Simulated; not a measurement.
Al on the Si site + 1 H (alpha quartz host)

Level of theory: PBE, PAW (plane waves to 420 eV). Cell and caveats: 72-site cell; 2×2×2 Γ-centred k-points; start: the Si site; H at the bond centre; finite-size errors of tenths of an eV; flagged in the runs: a host whose relaxation on this sampling wasn't shown to rest.

Neighbours after relaxation, in Å: of the Al atom: O 1.70, O 1.72, O 1.72, O 1.89, H 2.40; of the H atom: O 0.99, O 1.97, Si 2.29, Al 2.40, O 2.60, O 2.62, O 2.74.

Formation energies E_f are those of the neutral cell. Chemical conditions: O-rich (Δμ(Si) = -8.33 eV, Δμ(Al) = -7.45 eV, Δμ(H) = -1.25 eV, bounded by corundum, H2O molecule; only phases computed here count, gases as isolated molecules at 0 K). Reference phases: Al: fcc Al, H: H2 molecule in a box, Si: silicon.

```
charge         moment (μB)  point group  largest move off a lattice site (Å)  E_f, O-rich (eV)
------  ------------------  -----------  -----------------------------------  ----------------
0       not spin-polarised           C1                                 0.41              0.35
```

Point groups are those of the whole cell at tolerances of 0.03 and 0.1 Å ("near" where only the looser one holds); none is given for unsettled states.

No other site or start that was run ended lower by more than 0.1 eV.

Flagged in the runs: a host whose relaxation on this sampling wasn't shown to rest.
